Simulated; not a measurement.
We consider ZrSiO4 (I4₁/amd, No. 141), described by PBE-D3(BJ) (PAW).

Settings: plane-wave cutoff 500 eV, 10×10×10 k mesh, Fermi–Dirac smearing 0.05 eV, scalar-relativistic PAW data made under PBE.

Computed at the level's own relaxed cell.

Task: Give the computed equilibrium volume per atom, lattice constant a, lattice parameter c and band gap.

Result: 
- equilibrium volume per atom: 11.02 Å³/atom
- lattice constant a: 6.635 Å
- lattice parameter c: 6.006 Å
- band gap: 4.68 eV (on the SCF k mesh)

Measured, for comparison: band gap 6 eV (temperature not stated, no zero-point or thermal correction, experimental value as cited; as tabulated in Pruneda and Artacho (2005), arXiv:cond-mat/0410737).

Spin–orbit coupling is not included.

Computed values are for the static lattice.

The result took around 100 core-seconds (rough).

The program is an electronic-structure code.
